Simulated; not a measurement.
# Migration barriers: interstitial Li in cubic BaSnO3, charge state +1

Defect: interstitial Li in cubic BaSnO3, charge state +1. Method: PBE, PAW (plane waves to 420 eV).

60-site cell (2×2×3 repeats) at the relaxed PBE lattice, one k-point at (0.250, 0.250, 0.250), smearing 0.05 eV, spin-restricted, no finite-size correction. Energies are static. Spin-orbit coupling is left out. PBE gaps are too small, and in this host the defect's levels may merge with the bands. The charge state is imposed; whether it is stable for some Fermi level was not computed. Sites that were not tried may lie lower.

Barriers: single points on a 2×2×2 k-point mesh shifted by half a step at the bands' geometries.

```
Route                                       Start site over the lowest site run (eV)  Hop (Å)  Forward barrier (eV)  Backward barrier (eV)                   Neighbours at the start  Neighbours at the saddle                        Saddle order  Forward, on the band's own sampling (eV)
------------------------------------------  ----------------------------------------  -------  --------------------  ---------------------  ----------------------------------------  ------------------------  ----------------------------------  ----------------------------------------
a concerted move, in which Li travels most                                      0.00     2.95                  0.91                   0.77               2 Ba at 2.46; 4 O at 1.96 Å  O at 1.71, 2 O at 2.19 Å  not checked, on a symmetry element                                      0.90
a concerted move, in which Li travels most                                      0.14     2.95                  0.95                   0.95  2 Ba at 2.41; 2 O at 1.94, 2 O at 1.96 Å               O at 1.69 Å  not checked, on a symmetry element                                      0.91
```

In both start sites Li sits midway between two neighbouring Ba, along the long axis of the cell in the first row and along a short one in the second. In the cubic crystal these sites are equivalent, and so are the two hops. The 0.14 eV between the sites and the spread of the barriers from 0.77 to 0.95 eV are thus artefacts of the small, unequal-sided cell, not properties of the material.

Paths come from nudged elastic bands with a climbing image. Of the routes that converged and passed our checks, the lowest saddle point lies 0.91 eV above the lowest of the sites run (a concerted move, in which Li travels most); other sites, such as split forms, and other routes may lie lower. A band can be held on a symmetry element, so unchecked saddle points there may be too high.
